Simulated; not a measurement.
## Ladder of methods for the formation enthalpy of NiAs-type NiAs

Reference value: -0.373 eV/atom (measured, 298 K, copied from a table, unchecked, no zero-point or thermal correction; as tabulated in Wang et al. (2021), doi:10.1038/s41598-021-94550-5).

```
level (code)           value (eV/atom)
---------------------  ---------------
LDA                (withheld)
PBE                    -0.281
PBE-D3(BJ)             -0.326
r²SCAN-D4              -0.318
HSE06-D3(BJ)           -0.418
```

Problem. What belongs in the gaps?

Solution. 
- LDA, value (eV/atom): -0.351

Differences against the reference: LDA +0.022 eV/atom, PBE +0.092 eV/atom, PBE-D3(BJ) +0.047 eV/atom, r²SCAN-D4 +0.055 eV/atom, HSE06-D3(BJ) -0.045 eV/atom.

Any of these levels can be the nearest once the reference is moved by up to 0.100 eV/atom (a margin picked here for doubts on the reference and the settings, and for temperature and zero-point motion) and values within 0.010 eV/atom count as equal.

The reference isn't brought to a static lattice, while the calculations are for one, so the differences are not the levels' errors alone.  PBE: an element that serves as reference has a cell well above its measured volume. At every level fcc nickel was started with a magnetic moment and NiAs without one, so a magnetic state of NiAs can have been missed. Each level is taken at its own relaxed cell. Cutoffs and k meshes differ between the levels. The program's density-functional and Hartree–Fock values are scalar-relativistic unless marked +SOC, with PAW data made under PBE.

Differences are worked out from the printed values.
